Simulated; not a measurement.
The reference is LiTaO₃ (space group R3c, No. 161).

```xyz
10
Lattice="2.5683 1.4828 4.6003 -2.5683 1.4828 4.6003 0.0000 -2.9656 4.6003" Properties=species:S:1:pos:R:3 pbc="T T T"
Li     0.0000     0.0000     9.7272
Li     0.0000     0.0000     2.8268
Ta     0.0000     0.0000    13.6334
Ta     0.0000     0.0000     6.7329
O     -0.6404     1.4369     8.0829
O      1.5646    -0.1638     8.0829
O     -0.9242    -1.2731     8.0829
O      1.0037     1.3190     5.7827
O      0.6404    -1.5287     5.7827
O     -1.6442     0.2097     5.7827
```

Cartesian axes are those of the cell as printed.

All numbers come from DFT with r2SCAN, PAW potentials and a 500 eV plane-wave cutoff, scalar-relativistic without spin-orbit coupling.

One thing is altered: a pure shear with ε_xy = ε_yx = -0.0089, atoms relaxed at fixed cell.

Problem. Predict the stress tensor and what it implies for the stiffness.

Solution. Stress of the strained cell less that of the base (GPa, compression positive):
```
   0.05    1.67   -0.13
   1.67   -0.02   -0.03
  -0.13   -0.03    0.03
```

Then −Δσ/γ with γ = 2ε = -0.0178 gives relaxed-ion elastic constants: C66 ≈ 94 GPa.

No phonon test of stability was made.
